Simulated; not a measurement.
Si on the (0001) surface of wurtzite GaN (2x2 Ga adatom at T4; a constructed slab, bottom: 3 H on 4 bottom sites), one in a cell of 36 Å², energies for each. Energies are against bulk silicon, per atom (not a free Si atom), without zero-point or thermal terms; each row is named by its start (#2, #3: further inequivalent places of a kind).

Host crystal: wurtzite GaN, with a band gap (PBE, scalar-relativistic without spin-orbit coupling).

Computed with PBE (plane waves to 420 eV, PAW).

Set-up: 45 atoms, 13.9 Å thick at the start with caps and adatoms under the adsorbate (thin: gaps and levels are the slab's own); mesh 4x4x1; 0.01 eV smearing; dipole correction on; 23 atoms held, the rest relaxed; each run with such symmetry as its start has; spin-polarised, no spin-orbit, no U, no dispersion correction.

A negative adsorption energy means that the adsorbate is more stable on the surface than in its reference. Starts that drift may end in the same place. Heights count from the host atoms within 0.3 Å of the top one.

```csv
starting site,E_ads (eV),height (Å),nearest host atom (Å),bonded to,change of the vacuum step (eV),lateral drift (Å),moment (μB)
top Ga,2.41,2.27,Ga 2.27,Ga,0.42,0.0,0.0
over Ga at depth 1.7 Å,0.95,0.57,Ga 2.34,2 Ga,0.59,0.2,0.0
over Ga at depth 1.7 Å #2,0.95,0.57,Ga 2.34,2 Ga,0.59,0.2,0.0
hollow Ga-Ga-Ga,0.80,-0.33,Ga 2.65,3 Ga,0.05,0.0,0.0
hollow Ga-Ga-Ga over Ga at depth 2.1 Å,0.88,-0.16,Ga 2.60,3 Ga,0.04,1.8,0.0
```
